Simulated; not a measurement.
Electronic density of states of amorphous In$_{24}$O$_{38}$Si, density 6.30 g/cm³, on a 2×2×2 Γ-centred mesh with a Gaussian width of 0.1 eV; energies count from the Fermi level, whose place inside the gap is arbitrary. Cell and mesh are small, so fine structure isn't converged. The numbers are results of PBE, scalar-relativistic without spin-orbit coupling (plane waves to 420 eV, PAW), not measurements. Sampling: a 2×2×2 Γ-centred mesh; Fermi-Dirac width 0.02 eV; no spin polarisation. At PBE the levels at the filled edge of the gap are localised (band-tail or defect states).

The cell was made by melting and quenching with the CHGNet potential and then relaxed with DFT. O atoms were pushed apart under 1.9 Å during the dynamics, to hinder bonds among them. The hot cell started wider than the set density and was brought back towards it in steps. It is the lowest in DFT energy of 2 quenches. It is a model cell: composition and starting density were chosen by hand, and all elements were melted together. No dispersion term was used. Its density started from a set value of 6.30 and ended at 6.30 g/cm³. Cooling (nominally 220 K/ps over its main leg) ran many orders faster than in experiment, which tends to leave more defects and strain. One small periodic cell is one sample of the glass; other quenches scatter about these values. The volume was held where the preparation left it, at a PBE pressure of -0.9 GPa (tension). Stress components on the final sampling reach 3.2 GPa.

```csv
E - EF (eV),states/(eV atom)
-12.00,0.61
-11.90,0.60
-11.80,0.53
-11.70,0.49
-11.60,0.44
-11.50,0.26
-11.40,0.07
-11.30,0.01
-11.20,0.00
-11.10,0.00
-11.00,0.00
-10.90,0.00
-10.80,0.00
-10.70,0.00
-10.60,0.00
-10.50,0.00
-10.40,0.00
-10.30,0.00
-10.20,0.00
-10.10,0.00
-10.00,0.00
-9.90,0.00
-9.80,0.00
-9.70,0.00
-9.60,0.00
-9.50,0.00
-9.40,0.00
-9.30,0.00
-9.20,0.00
-9.10,0.00
-9.00,0.00
-8.90,0.00
-8.80,0.00
-8.70,0.00
-8.60,0.00
-8.50,0.00
-8.40,0.00
-8.30,0.00
-8.20,0.00
-8.10,0.00
-8.00,0.00
-7.90,0.00
-7.80,0.00
-7.70,0.00
-7.60,0.00
-7.50,0.00
-7.40,0.00
-7.30,0.00
-7.20,0.00
-7.10,0.02
-7.00,0.12
-6.90,0.15
-6.80,0.03
-6.70,0.00
-6.60,0.00
-6.50,0.00
-6.40,0.00
-6.30,0.00
-6.20,0.00
-6.10,0.01
-6.00,0.06
-5.90,0.19
-5.80,0.27
-5.70,0.32
-5.60,0.39
-5.50,0.44
-5.40,0.47
-5.30,0.51
-5.20,0.47
-5.10,0.46
-5.00,0.47
-4.90,0.47
-4.80,0.41
-4.70,0.37
-4.60,0.40
-4.50,0.37
-4.40,0.32
-4.30,0.33
-4.20,0.34
-4.10,0.36
-4.00,0.37
-3.90,0.42
-3.80,0.47
-3.70,0.56
-3.60,0.57
-3.50,0.54
-3.40,0.59
-3.30,0.61
-3.20,0.62
-3.10,0.66
-3.00,0.69
-2.90,0.67
-2.80,0.67
-2.70,0.69
-2.60,0.70
-2.50,0.73
-2.40,0.74
-2.30,0.74
-2.20,0.82
-2.10,0.83
-2.00,0.83
-1.90,0.82
-1.80,0.79
-1.70,0.79
-1.60,0.86
-1.50,0.85
-1.40,0.85
-1.30,0.94
-1.20,0.98
-1.10,1.05
-1.00,1.07
-0.90,1.00
-0.80,1.05
-0.70,1.08
-0.60,0.97
-0.50,0.77
-0.40,0.56
-0.30,0.35
-0.20,0.10
-0.10,0.01
0.00,0.00
0.10,0.00
0.20,0.02
0.30,0.02
0.40,0.00
0.50,0.00
0.60,0.00
0.70,0.00
0.80,0.00
0.90,0.00
1.00,0.00
1.10,0.00
1.20,0.00
1.30,0.00
1.40,0.04
1.50,0.08
1.60,0.07
1.70,0.04
1.80,0.01
1.90,0.02
2.00,0.06
2.10,0.04
2.20,0.07
2.30,0.12
2.40,0.09
2.50,0.09
2.60,0.06
2.70,0.03
2.80,0.05
2.90,0.04
3.00,0.06
3.10,0.10
3.20,0.13
3.30,0.12
3.40,0.15
3.50,0.22
3.60,0.24
3.70,0.23
3.80,0.23
3.90,0.18
4.00,0.20
4.10,0.25
4.20,0.27
4.30,0.28
4.40,0.27
4.50,0.27
4.60,0.31
4.70,0.31
4.80,0.36
4.90,0.35
5.00,0.33
5.10,0.33
5.20,0.31
5.30,0.31
5.40,0.30
5.50,0.24
5.60,0.18
5.70,0.16
5.80,0.19
5.90,0.23
6.00,0.26
6.10,0.23
6.20,0.25
6.30,0.32
6.40,0.31
6.50,0.27
6.60,0.22
6.70,0.25
6.80,0.29
6.90,0.30
7.00,0.31
7.10,0.32
7.20,0.32
7.30,0.32
7.40,0.37
7.50,0.39
7.60,0.36
7.70,0.30
```

The level gap on this mesh is 0.53 eV; the broadening fills part of it in the curve. This gap ends at the small peak at 0.20 to 0.30 eV, which is no defect level but the bottom of the strongly dispersive conduction band, at Γ. The empty stretch from 0.40 to 1.30 eV is an artefact of the coarse mesh, not a gap: the other k-points meet that band only higher up. A denser mesh would fill the stretch and smooth the bumps just above it.
